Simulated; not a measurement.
TeO2 (Pbca, No. 61; start mp-2125; cell taken from a computed entry)

These are PBE-D3(BJ) (plane waves, PAW) values and carry that method's errors.

Numerical settings: plane-wave cutoff 500 eV, 6×6×4 k mesh (along the axes of the cell as run), Fermi–Dirac smearing 0.05 eV, scalar-relativistic PAW data made under PBE.

Cell: relaxed at this level.

| Item | Value |
|---|---|
| equilibrium volume per atom | 15.35 Å³/atom |

Note: the relaxation could not lower the start's symmetry, so the cell can be a saddle point above a distorted one.

Spin–orbit coupling is not included.

A start named mp-… is a Materials Project structure, which need not be a measured phase.
